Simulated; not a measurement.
**What P → Ru does to NbP**

The parent structure is NbP (space group I4_1md, No. 109; a = 3.3400 Å, c = 11.4480 Å).

The change: every P is replaced by Ru, then cell and atoms are relaxed.

Level of theory: DFT with r2SCAN, PAW potentials and a 500 eV plane-wave cutoff, without spin-orbit coupling. k-mesh 21×21×21 (Γ-centred); smearing 0.05 eV (Fermi–Dirac), for the changed cell.

```yaml
volume_per_atom: 17.05 Å³ (base 15.96 Å³)
lattice_parameter_a: 3.070 Å (base 3.340 Å)
c/a ratio: 4.714 (base 3.428)
space_group: I4_1md (No. 109) (base I4_1md (No. 109))
shortest_interatomic_distance: 2.618 Å (base 2.540 Å)
band_gap: zero (base zero)
```

Cost of the whole job for the changed cell (relaxation, final SCF and bands): very roughly 50 core-minutes.

Stability against distortions was not tested. As relaxed here, NbRu is a hypothetical phase, not in the database extracts checked. All final runs are without spin polarisation. NbRu changed shape or symmetry markedly on relaxing and may have left the parent's structure type. The zero or small gap of NbP can change with the level of theory.
